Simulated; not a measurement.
Effect of uniaxial stress, 1 GPa compression along z on CoAs3

Base system: CoAs₃ (space group Im-3, No. 204; a = 8.151 Å; non-magnetic). Axes: x, y, z lie along the cube axes.

Now apply this change: uniaxial stress, 1 GPa compression along z; all other stress components relax to zero.

All numbers come from PBEsol, no spin-orbit coupling. Γ-centred 7×7×7 mesh, Fermi–Dirac width 0.05 eV.

| quantity | base | changed | shift |
|---|---|---|---|
| volume per atom | 16.92 Å³ | 16.88 Å³ | -0.04 Å³ |
| shortest interatomic distance | 2.310 Å | 2.304 Å | -0.006 Å |
| energy relative to the base (free energy F) | 0 meV/atom | +0.2 meV/atom | +0.2 meV/atom |
| band gap | zero | zero | – |
| strain response (xx, yy, zz) (rough) | – | (+0.07, +0.07, −0.39) % | – |

Final structure:

```
CELL_PARAMETERS angstrom
     -4.07814     4.07817     4.05929
      4.07814    -4.07817     4.05929
      4.07814     4.07817    -4.05929
ATOMIC_POSITIONS crystal
  Co 0.50000 0.00000 0.00000
  Co 0.00000 0.50000 0.00000
  Co 0.50000 0.50000 0.50000
  Co 0.00000 0.00000 0.50000
  As 0.49275 0.34053 0.15222
  As 0.50725 0.65947 0.84778
  As 0.18831 0.34053 0.84778
  As 0.81169 0.65947 0.15222
  As 0.15261 0.49363 0.34101
  As 0.84739 0.50637 0.65899
  As 0.84739 0.18840 0.34101
  As 0.15261 0.81160 0.65899
  As 0.34110 0.15210 0.49320
  As 0.65890 0.84790 0.50680
  As 0.34110 0.84790 0.18900
  As 0.65890 0.15210 0.81100
```

Cost of the whole job for the changed cell (relaxation, final SCF and bands): around 14 core-minutes (rough).

Without a gap, meshes like the base's 7×7×7 leave anisotropic stresses uncertain by several tenths of a GPa, and small strain energies with them. Beyond what the load breaks, stability against distortions was not tested. Starting moments died away, wholly or in part, for the base; another magnetic solution may exist. All final runs are without spin polarisation. A zero or small gap of CoAs3 can be the functional's error rather than a property of the material.
